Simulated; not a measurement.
The parent structure is Sr in the fcc (Cu type) structure (space group Fm-3m, No. 225; a = 5.923 Å). Axes: x, y, z lie along the cube axes.

All numbers come from an electronic-structure code, PBEsol, PAW, cutoff 420 eV, no SOC.

For the base:

| Quantity | Value |
|---|---|
| Shortest interatomic distance | 4.188 Å |
| Pressure | 0.0 GPa |

Modification: tensor shear ε_xy = +1.14 % (engineering shear γ = 0.0228); the atoms relax in the strained cell.

Question: What happens to the shortest interatomic distance?

Answer: The shortest interatomic distance drops by 0.048 Å, from 4.188 Å to 4.140 Å.

Question: Predict the new energy relative to the base.

Answer: The energy grows by 1.0 meV/atom.

Question: How does this affect the pressure?

Answer: The pressure (mean of the normal stresses, compression positive) remains 0.0 GPa.

Whether these cells are dynamically stable was not tested.
